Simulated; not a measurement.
Consider LiNbO$_{3}$ in its paraelectric high-temperature structure, held here by symmetry; the ground state is the ferroelectric R3c phase (space group of the cell used: R-3c, No. 167; a = 5.185 Å, c = 13.689 Å (hexagonal axes)).

One thing is altered: every lattice vector is shortened by 0.64 %; the atoms relax in the strained cell.

Method: r2SCAN, no spin-orbit coupling.

Base, band edges from the VBM (valence, conduction): Γ -0.07, 3.02; F -0.27, 2.97; S₂ -0.19, 3.54; S₀ -0.19, 3.54; L -0.23, 4.60; H₀ -0.36, 3.92; H₂ -0.36, 3.92; T -0.31, 4.64 eV.

**Question.** Give the band edges at the high-symmetry points of the new zone, measured from its valence-band maximum.

**Answer.** 
```
point  valence edge (eV)  conduction edge (eV)
-----  -----------------  --------------------
Γ                  -0.03                  3.10
T                  -0.31                  4.71
H₂                 -0.36                  3.98
H₀                 -0.36                  3.98
L                  -0.22                  4.68
S₀                 -0.19                  3.60
S₂                 -0.19                  3.60
F                  -0.30                  3.04
```

The gap is 3.04 eV, indirect, Γ–S₀ (38 % along) → F.

Whether these cells are dynamically stable was not tested.
